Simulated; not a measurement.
The parent structure is a 12-atom supercell of Mg2Si (space group Fm-3m, No. 225) at its relaxed geometry.

```
Mg2Si
1.0
   -6.36442     0.00000     0.00000
    0.00000     0.00000     6.36442
    0.00000     6.36442     0.00000
Si Mg
4 8
Direct
  0.00000   0.00000   0.00000
  0.50000   0.00000   0.50000
  0.50000   0.50000   0.00000
  0.00000   0.50000   0.50000
  0.75000   0.25000   0.25000
  0.25000   0.25000   0.75000
  0.25000   0.75000   0.25000
  0.75000   0.75000   0.75000
  0.25000   0.75000   0.75000
  0.75000   0.75000   0.25000
  0.75000   0.25000   0.75000
  0.25000   0.25000   0.25000
```

Computed with Kohn–Sham DFT with the PBE functional, run with PAW and 420 eV plane waves, without spin-orbit coupling, earlier PAW set.

For the base:

Pressure: 0.0 GPa

One thing is altered: a neutral H interstitial (started 2.76 Å from the nearest host atom), atoms relaxed at fixed cell, starting from a slightly rattled geometry.

Problem. Predict the new pressure.

Solution. The pressure goes from zero to 0.4 GPa.

Problem. What happens to the final site of the added atom?

Solution. The final site of the added atom is 1 Si at 1.66 Å and 4 Mg at 2.29 Å (square pyramidal).

Problem. What does the calculation give for the largest displacement of a host atom from its site in the perfect cell after the change?

Solution. The largest displacement of a host atom from its site in the perfect cell comes out as 0.06 Å.

The cell is small, so the values are those of an ordered compound at a high defect concentration; dilute-limit values will differ. A case with no gap was solved on a k-mesh chosen for an insulator, which is coarse for it. Seeded moments were not kept for H interstitial (started 2.76 Å from the nearest host atom). The defect cell is spin-polarised and ends with 0.0 μB.
